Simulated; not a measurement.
```
CELL_PARAMETERS angstrom
     16.00000     0.00000     0.00000
      0.00000    16.50000     0.00000
      0.00000     0.00000     6.36563
ATOMIC_POSITIONS crystal
  Rh 0.36158 0.42250 0.00000
  Rh 0.36158 0.57750 0.00000
  Rh 0.40601 0.50000 0.34078
  Rh 0.45301 0.42107 0.65921
  Rh 0.45301 0.57893 0.65921
  Rh 0.50000 0.34502 0.00000
  Rh 0.50000 0.50000 0.00000
  Rh 0.50000 0.65498 0.00000
  Rh 0.54699 0.42107 0.34079
  Rh 0.54699 0.57893 0.34079
  Rh 0.59399 0.50000 0.65922
  Rh 0.63842 0.42250 0.00000
  Rh 0.63842 0.57750 0.00000
```

These are PBE (plane waves to 420 eV, PAW) values and carry that method's errors. Mesh 1×1×10. No spin polarisation, so a magnetic state wasn't tested. One-dimensional cell, images about 11 Å apart. A model structure. It keeps the symmetry and period of its start, so it need not be a minimum against all distortions. Buckling under compression is shut out by symmetry and the short period.

Task: Say what this body is, and give its properties.

Result: Bare Rh wire along [111], 13 atoms a period. An idealised model, cut from the bulk lattice.
```
Property                                                        Value
-----------------------------------------------  --------------------
largest distance between nuclei across the axis                5.11 Å
energy over the bulk Rh                                +1691 meV/atom
PBE gap                                          none (under 0.01 eV)
work function (PBE)                                           4.60 eV
axial stiffness dF/dε                                           78 nN
```
